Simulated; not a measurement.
Consider InAgTe₂ in the chalcopyrite structure (space group I-42d, No. 122; a = 6.569 Å, c = 12.999 Å). Axes: x, y, z lie along a, b, c of the conventional cell.

All numbers come from PBE (plane waves to 420 eV, PAW, no spin-orbit coupling).

One thing is altered: uniaxial strain ε_zz = −0.75 %, all other strain components held at zero; the atoms keep their fractional coordinates, which leaves forces below 0.003 eV/Å.

Q: Predict the stress tensor and what it implies for the stiffness.

A: Stress of the strained cell less that of the base (GPa, compression positive):
```
   0.24    0.00    0.00
   0.00    0.24    0.00
   0.00    0.00    0.36
```

Then −Δσ_ii/ε with ε = -0.0075 gives the clamped-ion elastic constant C33 ≈ 48 GPa.

No phonon test of stability was made.

The program is a code for electronic structure.
